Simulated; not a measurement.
The slab is rutile SnO2(110), 1x3 cell, 3 trilayers, lowest trilayer fixed; cell 6.8 x 9.7 Å; three cation sites carry F and three O sites H, as after HF; about 9 Å thick over the host's atoms, 18 atoms held. Method: PBE-D3(BJ) (plane waves to 420 eV, PAW). Sampling: 2x2x1 k points. The slab states were run without spin polarisation. No spin-orbit coupling. A thicker slab, a larger cell or a denser mesh can move such energies by a tenth of an eV or more. Energies are static: no zero-point or thermal part. Each state was relaxed from one prepared geometry.

One SiCl4 a cell is brought to rutile SnO2(110) with three F and three H. Relaxed result near the molecule:

```
atom    x (Å)  y (Å)   z (Å)
------  -----  -----  ------
Si(a0)  2.199  3.200  14.022
Cl(a1)  1.680  4.874  12.986
Cl(a2)  1.658  1.534  12.980
Cl(a3)  1.208  3.204  15.802
Cl(a4)  4.205  3.186  14.371
```

Question: What is the adsorption energy against the free SiCl4 and the slab before, and how much of it is dispersion?

Answer: -0.45 eV (negative: bound); the D3 term gives -0.47 eV of it. Its closest contacts to the rest of the cell: Cl(a4)...F(55) 3.31 Å, Cl(a2)...O(0) 3.44 Å, Cl(a2)...F(54) 3.44 Å.
